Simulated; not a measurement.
## A constructed model of the (111) surface of fcc Pt, a layer of Sc in place of the third plane (bottom of the slab: a bare face, its two planes held)

Level of theory: PBE (plane waves to 420 eV, PAW).

Set-up: 6 atoms, 11.9 Å thick at the start; mesh 15x15x1; 0.1 eV smearing; dipole correction on; 2 atoms held, the rest relaxed; symmetry of the start imposed; no spin, no spin-orbit, no U. In PBE it lies 0.28 eV a 1x1 cell over the lowest computed structure of the same composition (a layer of Sc in place of the second plane).

The work function of the top face is 5.95 eV and the energy released by relaxation comes out as 0.36 eV. The cost is about 2.3 core-minutes (a rough figure).
